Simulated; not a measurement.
Cells marked so need not be the phases stable at ambient conditions, and some may be hypothetical.

By PBEsol, each system below comes out a metal.

G/A = (e²/h) × open channels of both spins per area, as a mean over 0.1 eV about the Fermi level, without spin-orbit coupling, for the cells as given.

A. FePd (P4/mmm, not sure to be the ambient phase, 2 atoms a cell, 13.7 Å³ an atom, -7 GPa at this level), current normal to (110), imposed ferromagnetic order
B. Ti3SiC2 (P6_3/mmc, 12 atoms a cell, 12.0 Å³ an atom, -5 GPa at this level), current normal to (001)
C. TiN (Fm-3m, rock salt, 2 atoms a cell, 9.5 Å³ an atom, -8 GPa at this level), current normal to (110)

Q: Rank these by ballistic conductance per area (lowest first), as the program with PBEsol gives it.

A: B (0.46 × 10¹⁵ S/m²), A (0.97 × 10¹⁵ S/m²), C (1.3 × 10¹⁵ S/m²)
